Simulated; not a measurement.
Consider the following.

```
CELL_PARAMETERS angstrom
      3.93504     0.00000     0.00000
      0.00000     3.93504     0.00000
      0.00000     0.00000     3.93504
ATOMIC_POSITIONS crystal
  Pb 0.00000 0.00000 0.00000
  Ti 0.50000 0.50000 0.50000
  O  0.00000 0.50000 0.50000
  O  0.50000 0.50000 0.00000
  O  0.50000 0.00000 0.50000
```

No spin polarisation.

Hole doping at 5.0×10^21 cm⁻³ (0.305 per cell), with a uniform compensating background at fixed cell and a 300 K Fermi–Dirac width.

Method: DFT with r2SCAN, PAW potentials and a 500 eV plane-wave cutoff, scalar-relativistic without spin-orbit coupling. k-mesh 12×12×12 (Γ-centred); smearing 0.0259 eV (Fermi–Dirac).

### Question
What is the computed Fermi level relative to the doped band's edge (positive inside the band; to 0.05 eV)?

### Answer
+0.55 eV.

### Question
What gap character does the calculation give?

### Answer
Indirect, X → Γ.

### Question
Estimate the gap between the host's bands.

### Answer
1.98 eV.

Carriers are added with a uniform compensating background; total energy and stress of such cells depend on the potential's zero and are not compared; many-body gap narrowing is missing at this level. Spin-orbit coupling, missing from the scalar runs, can matter with Pb. Stability against distortions was not tested. The final runs are not spin-polarised. The cell was made from PbTiO3 in the cubic perovskite structure (space group Pm-3m, No. 221) by this change: holes 5.0×10^21 cm⁻³. Many cubic perovskites are stable only at high temperature; tilts and polar distortions were not tested. This is not the structure that PbTiO3 has at room temperature and ambient pressure.
